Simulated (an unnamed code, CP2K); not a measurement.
An unnamed-code input for a self-consistent single point of Hf (P1, 4 atoms in the cell) (DFT, PBE, plane waves, PAW files):

Unnamed-code input:
```yaml
# Hf
crystal:
  lattice:
    - [3.118519, 0.000000, 0.000000]
    - [-1.559259, 2.700716, 0.000000]
    - [0.000000, 0.000000, 10.033855]
  atoms:
    - { symbol: Hf, position_ang: [0.030257, 0.006241, -0.075003] }
    - { symbol: Hf, position_ang: [-0.001251, 0.006541, 4.991522] }
    - { symbol: Hf, position_ang: [0.008324, 1.810074, 2.551890] }
    - { symbol: Hf, position_ang: [1.521933, 0.877860, 7.582374] }
basis:
  ecutwfc: 420.0
kpoints:
  mp_grid: { grid: [7, 7, 2] }
hamiltonian:
  xc: pbe
  pseudopotentials: { paw: { folder: ./paw }, kind: paw }
scf:
  occupations: { method: fermi_dirac, width: 0.05 }
output:
  forces: true
  eigenvalues: true
  stress: true
```

Translate this input to CP2K.

This is the input that was run; spellings and numerical settings could be chosen otherwise.

```
&GLOBAL
  PROJECT calc
  RUN_TYPE ENERGY_FORCE
  PRINT_LEVEL LOW
&END GLOBAL
&FORCE_EVAL
  METHOD Quickstep
  STRESS_TENSOR ANALYTICAL
  &DFT
    BASIS_SET_FILE_NAME BASIS_MOLOPT
    POTENTIAL_FILE_NAME GTH_POTENTIALS
    &QS
      METHOD GPW
      EPS_DEFAULT 1E-11
    &END QS
    &MGRID
      CUTOFF 500
      REL_CUTOFF 50
      NGRIDS 5
    &END MGRID
    &SCF
      SCF_GUESS ATOMIC
      EPS_SCF 1E-7
      MAX_SCF 100
      ADDED_MOS 9
      &DIAGONALIZATION
        ALGORITHM STANDARD
      &END DIAGONALIZATION
      &MIXING
        METHOD BROYDEN_MIXING
        ALPHA 0.3
        NBUFFER 12
        BETA 1.5
      &END MIXING
      &SMEAR ON
        METHOD FERMI_DIRAC
        ELECTRONIC_TEMPERATURE [K] 580.23
      &END SMEAR
    &END SCF
    &KPOINTS
      SCHEME MONKHORST-PACK 7 7 2
      GAMMA_CENTERED T
    &END KPOINTS
    &XC
      &XC_FUNCTIONAL PBE
      &END XC_FUNCTIONAL
    &END XC
    &PRINT
      &MO
        EIGENVALUES T
        OCCUPATION_NUMBERS T
        NDIGITS 8
        FILENAME mo
        &EACH
          QS_SCF 0
        &END EACH
        ADD_LAST NUMERIC
      &END MO
      &MULLIKEN OFF
      &END MULLIKEN
    &END PRINT
  &END DFT
  &SUBSYS
    &CELL
      A 3.11851900 0.00000000 0.00000000
      B -1.55925900 2.70071600 0.00000000
      C 0.00000000 0.00000000 10.03385500
      PERIODIC XYZ
    &END CELL
    &COORD
      SCALED
      Hf       0.01085800     0.00231100    -0.00747500
      Hf       0.00081000     0.00242200     0.49746800
      Hf       0.33777900     0.67022000     0.25432800
      Hf       0.65055400     0.32504700     0.75567900
    &END COORD
    &KIND Hf
      BASIS_SET DZVP-MOLOPT-SR-GTH
      POTENTIAL GTH-PBE-q12
    &END KIND
  &END SUBSYS
  &PRINT
    &FORCES ON
    &END FORCES
    &STRESS_TENSOR ON
    &END STRESS_TENSOR
  &END PRINT
&END FORCE_EVAL
```

Basis settings and potentials, where a program has them, do not carry over. This input uses DFT PBE, GPW, DZVP-MOLOPT-SR-GTH basis, GTH-PBE potentials (GTH_POTENTIALS).

The starting cell was generated: these elements placed on a structure prototype, without a prior relaxation; it need not be a known phase or ordering of this composition. Its atoms were displaced at random from the sites of space group no. 194. For this run, on top of that: lattice scaled by 0.98.
